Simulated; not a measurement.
Start of a relaxation of (K,Na)(Nb,Ta)O3 alloy cell KNaNbTaO6 (perovskite start), prepared with a machine-learned potential:

```xyz
40
Lattice="8.0613 -0.0043 0.0058 -0.0043 8.0515 -0.0059 0.0058 -0.0059 8.0728" Properties=species:S:1:pos:R:3 pbc="T T T"
K     -0.0377     0.0329    -0.0097
Na    -0.1254     0.1437     3.8799
K     -0.0404     4.0653    -0.0129
Na    -0.1475     4.1383     3.8588
Na     3.8718     0.1248    -0.1341
K      3.9945     0.0381     4.0220
Na     3.8830     4.1667    -0.1444
K      3.9972     4.0538     4.0200
Nb     1.9557     2.0801     1.9853
Ta     1.9639     2.0595     6.0158
Ta     1.9733     6.0995     1.9742
Nb     1.9333     6.0860     5.9940
Ta     5.9780     2.0554     1.9766
Nb     6.0001     2.0904     6.0214
Ta     5.9940     6.0856     1.9786
Nb     5.9773     6.1167     6.0087
O      2.0471     1.9763     0.0534
O      2.0423     1.9963     4.0975
O      2.0913     6.0200     0.0604
O      2.0135     6.0053     4.0758
O      6.0730     1.9550     0.0635
O      6.0784     2.0152     4.0826
O      6.0430     6.0407     0.0618
O      6.1180     5.9707     4.0752
O      1.9922    -0.0250     2.0870
O      2.0781    -0.0177     6.1315
O      2.0476     4.0187     2.0626
O      2.0879     3.9936     6.1469
O      6.1241    -0.0196     2.1358
O      6.0842    -0.0281     6.0697
O      6.0664     4.0081     2.0677
O      6.0616     3.9949     6.1319
O      0.0132     2.0250     2.1104
O      0.0404     1.9823     6.0896
O      0.0229     5.9888     2.0681
O      0.0349     5.9958     6.1176
O      4.0576     1.9625     2.0550
O      4.0566     1.9690     6.1471
O      4.0549     6.0424     2.0895
O      4.0666     6.0085     6.1028
```

Computed with PBE (plane waves to 420 eV, PAW). Spin–orbit coupling is left out; the runs are not spin-polarised. Its k-point mesh 3×3×3, Fermi–Dirac width 0.01 eV.

Held fixed: nothing of the cell; free forces relaxed under 0.03 eV/Å.

### Question
What does it relax into, and how much energy is released?

### Answer
The energy falls by 0.096 eV, and the end has space group P1.

```xyz
40
Lattice="8.0309 -0.0111 0.0107 -0.0111 8.0184 -0.0125 0.0107 -0.0125 8.0445" Properties=species:S:1:pos:R:3 pbc="T T T"
K     -0.0289     0.0261    -0.0100
Na    -0.1028     0.1405     3.9105
K     -0.0360     4.0380    -0.0168
Na    -0.1222     4.1127     3.8970
Na     3.8902     0.1104    -0.1010
K      3.9871     0.0215     4.0182
Na     3.8943     4.1511    -0.1155
K      3.9845     4.0244     4.0128
Nb     1.9435     2.0713     1.9613
Ta     1.9496     2.0516     5.9842
Ta     1.9661     6.0772     1.9585
Nb     1.9089     6.0596     5.9683
Ta     5.9515     2.0294     1.9648
Nb     5.9669     2.0832     5.9932
Ta     5.9761     6.0418     1.9663
Nb     5.9351     6.0938     5.9853
O      2.0485     1.9666     0.0528
O      2.0166     1.9878     4.0743
O      2.0553     6.0045     0.0459
O      2.0074     5.9695     4.0659
O      6.0284     1.9548     0.0566
O      6.0725     1.9871     4.0810
O      6.0172     5.9992     0.0529
O      6.0717     5.9576     4.0755
O      2.0053    -0.0211     2.0751
O      2.0486    -0.0337     6.0922
O      2.0346     3.9874     2.0387
O      2.0778     3.9775     6.1159
O      6.0879    -0.0252     2.1112
O      6.0697    -0.0413     6.0653
O      6.0476     3.9821     2.0687
O      6.0277     3.9674     6.0992
O      0.0253     2.0012     2.0775
O      0.0317     1.9833     6.0699
O      0.0169     5.9727     2.0663
O      0.0312     5.9621     6.0671
O      4.0377     1.9606     2.0535
O      4.0481     1.9459     6.1050
O      4.0309     5.9999     2.0569
O      4.0495     5.9902     6.0926
```
